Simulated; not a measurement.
A 216-atom cell of C on the Ge site in germanium, charge 0, off equilibrium (a step of a relaxation). Computed with PBE, PAW (plane waves to 420 eV). Γ-point k-points, no spin polarisation. The relaxation began from host sites, with small random moves.

```
216
Lattice="17.280 0.000 0.000 0.000 17.280 0.000 0.000 0.000 17.280" Properties=species:S:1:pos:R:3 pbc="T T T"
C     -0.029    -0.052     0.003
Ge    -0.007     2.874     2.879
Ge     1.442     1.428     1.381
Ge     1.433     4.324     4.324
Ge     2.888    -0.003     2.877
Ge     2.881     2.888     0.005
Ge     4.317     1.442     4.328
Ge     4.328     4.322     1.444
Ge    -0.005    -0.007     5.759
Ge     0.000     2.886     8.633
Ge     1.435     1.439     7.207
Ge     1.445     4.321    10.072
Ge     2.882    -0.001     8.649
Ge     2.875     2.874     5.756
Ge     4.324     1.433    10.083
Ge     4.328     4.319     7.204
Ge     0.001     0.007    11.514
Ge    -0.001     2.881    14.391
Ge     1.444     1.442    12.967
Ge     1.435     4.321    15.833
Ge     2.876     0.000    14.392
Ge     2.877     2.886    11.514
Ge     4.320     1.447    15.835
Ge     4.317     4.329    12.960
Ge     0.009     5.758    -0.001
Ge    -0.005     8.636     2.874
Ge     1.442     7.198     1.431
Ge     1.432    10.079     4.316
Ge     2.871     5.760     2.878
Ge     2.874     8.634    -0.004
Ge     4.317     7.191     4.320
Ge     4.322    10.086     1.433
Ge     0.001     5.764     5.768
Ge     0.002     8.648     8.636
Ge     1.445     7.192     7.200
Ge     1.442    10.088    10.076
Ge     2.872     5.763     8.638
Ge     2.871     8.641     5.760
Ge     4.322     7.193    10.075
Ge     4.327    10.079     7.195
Ge    -0.006     5.761    11.514
Ge    -0.008     8.644    14.401
Ge     1.435     7.202    12.967
Ge     1.438    10.089    15.841
Ge     2.872     5.759    14.395
Ge     2.875     8.646    11.515
Ge     4.325     7.193    15.839
Ge     4.321    10.071    12.959
Ge     0.000    11.527    -0.006
Ge    -0.002    14.398     2.889
Ge     1.434    12.957     1.434
Ge     1.433    15.845     4.323
Ge     2.872    11.520     2.885
Ge     2.883    14.408     0.002
Ge     4.322    12.951     4.320
Ge     4.326    15.846     1.444
Ge    -0.006    11.523     5.766
Ge     0.009    14.399     8.640
Ge     1.437    12.959     7.191
Ge     1.434    15.838    10.074
Ge     2.873    11.521     8.634
Ge     2.878    14.392     5.757
Ge     4.318    12.968    10.077
Ge     4.320    15.843     7.191
Ge    -0.004    11.520    11.512
Ge     0.003    14.409    14.400
Ge     1.440    12.955    12.952
Ge     1.424    15.860    15.894
Ge     2.886    11.514    14.402
Ge     2.888    14.402    11.516
Ge     4.323    12.967    15.835
Ge     4.326    15.836    12.955
Ge     5.764     0.007     0.004
Ge     5.763     2.882     2.888
Ge     7.200     1.432     1.444
Ge     7.197     4.323     4.312
Ge     8.644    -0.007     2.876
Ge     8.645     2.876     0.007
Ge    10.085     1.441     4.312
Ge    10.085     4.327     1.438
Ge     5.764    -0.005     5.766
Ge     5.764     2.882     8.648
Ge     7.194     1.444     7.205
Ge     7.206     4.321    10.086
Ge     8.632    -0.003     8.640
Ge     8.648     2.877     5.757
Ge    10.088     1.444    10.078
Ge    10.078     4.314     7.206
Ge     5.765    -0.005    11.514
Ge     5.755     2.887    14.398
Ge     7.207     1.444    12.956
Ge     7.198     4.318    15.849
Ge     8.636     0.007    14.397
Ge     8.639     2.884    11.512
Ge    10.082     1.449    15.841
Ge    10.081     4.327    12.965
Ge     5.763     5.752    -0.003
Ge     5.762     8.644     2.888
Ge     7.197     7.198     1.448
Ge     7.192    10.081     4.323
Ge     8.649     5.763     2.880
Ge     8.645     8.646    -0.005
Ge    10.085     7.199     4.328
Ge    10.088    10.079     1.445
Ge     5.758     5.768     5.756
Ge     5.758     8.648     8.644
Ge     7.196     7.197     7.193
Ge     7.206    10.074    10.079
Ge     8.643     5.752     8.637
Ge     8.632     8.641     5.757
Ge    10.089     7.201    10.080
Ge    10.072    10.084     7.200
Ge     5.752     5.758    11.517
Ge     5.761     8.637    14.409
Ge     7.208     7.202    12.964
Ge     7.204    10.072    15.838
Ge     8.639     5.769    14.402
Ge     8.640     8.649    11.518
Ge    10.079     7.192    15.836
Ge    10.073    10.075    12.960
Ge     5.765    11.523    -0.007
Ge     5.761    14.409     2.880
Ge     7.197    12.951     1.438
Ge     7.200    15.847     4.315
Ge     8.640    11.511     2.880
Ge     8.632    14.398     0.004
Ge    10.073    12.956     4.317
Ge    10.080    15.849     1.441
Ge     5.754    11.521     5.767
Ge     5.763    14.409     8.640
Ge     7.202    12.953     7.205
Ge     7.196    15.835    10.086
Ge     8.635    11.513     8.638
Ge     8.634    14.400     5.753
Ge    10.082    12.962    10.089
Ge    10.084    15.833     7.196
Ge     5.759    11.514    11.513
Ge     5.755    14.403    14.407
Ge     7.206    12.962    12.966
Ge     7.198    15.844    15.832
Ge     8.641    11.527    14.394
Ge     8.632    14.403    11.524
Ge    10.080    12.962    15.849
Ge    10.077    15.847    12.955
Ge    11.518     0.003    -0.008
Ge    11.514     2.886     2.883
Ge    12.960     1.449     1.439
Ge    12.952     4.317     4.322
Ge    14.393    -0.003     2.876
Ge    14.400     2.883    -0.009
Ge    15.842     1.432     4.316
Ge    15.843     4.313     1.445
Ge    11.513     0.001     5.766
Ge    11.518     2.886     8.646
Ge    12.956     1.446     7.194
Ge    12.954     4.313    10.081
Ge    14.409    -0.002     8.639
Ge    14.407     2.874     5.761
Ge    15.842     1.434    10.073
Ge    15.842     4.313     7.195
Ge    11.517    -0.005    11.513
Ge    11.518     2.881    14.409
Ge    12.955     1.448    12.960
Ge    12.967     4.323    15.845
Ge    14.395     0.004    14.406
Ge    14.403     2.888    11.522
Ge    15.825     1.385    15.820
Ge    15.838     4.317    12.952
Ge    11.521     5.758    -0.009
Ge    11.517     8.645     2.873
Ge    12.965     7.205     1.434
Ge    12.966    10.082     4.327
Ge    14.402     5.755     2.887
Ge    14.396     8.637     0.007
Ge    15.841     7.203     4.328
Ge    15.836    10.080     1.432
Ge    11.528     5.756     5.763
Ge    11.512     8.642     8.643
Ge    12.967     7.199     7.195
Ge    12.961    10.079    10.071
Ge    14.393     5.756     8.636
Ge    14.397     8.643     5.752
Ge    15.844     7.208    10.077
Ge    15.848    10.079     7.203
Ge    11.520     5.763    11.528
Ge    11.523     8.632    14.403
Ge    12.954     7.197    12.954
Ge    12.957    10.079    15.848
Ge    14.395     5.752    14.399
Ge    14.398     8.631    11.519
Ge    15.847     7.205    15.842
Ge    15.833    10.084    12.957
Ge    11.517    11.515     0.007
Ge    11.517    14.399     2.872
Ge    12.959    12.958     1.431
Ge    12.955    15.846     4.324
Ge    14.408    11.521     2.884
Ge    14.395    14.400     0.008
Ge    15.846    12.960     4.327
Ge    15.856    15.796     1.477
Ge    11.522    11.526     5.754
Ge    11.521    14.405     8.632
Ge    12.952    12.963     7.201
Ge    12.956    15.840    10.072
Ge    14.396    11.515     8.646
Ge    14.407    14.398     5.755
Ge    15.836    12.956    10.087
Ge    15.842    15.848     7.204
Ge    11.512    11.519    11.524
Ge    11.514    14.404    14.395
Ge    12.965    12.961    12.968
Ge    12.966    15.844    15.846
Ge    14.396    11.528    14.402
Ge    14.400    14.405    11.512
Ge    15.836    12.954    15.835
Ge    15.835    15.842    12.967
```

**Question.** Which atoms (counted from 1) feel the largest forces, and how much energy is released by the end of this relaxation?

**Answer.** 
```tsv
atom	Fx	Fy	Fz	size (eV/Å)
Ge200	0.76	1.38	-1.35	2.07
Ge167	1.32	-0.60	1.35	1.98
Ge3	-1.25	-1.18	-0.59	1.82
Ge68	-1.19	1.08	0.77	1.78
Ge165	-0.17	-0.23	-0.22	0.36
Ge50	0.26	-0.16	0.09	0.32
```
Relaxation lowers the energy by 1.81 eV.
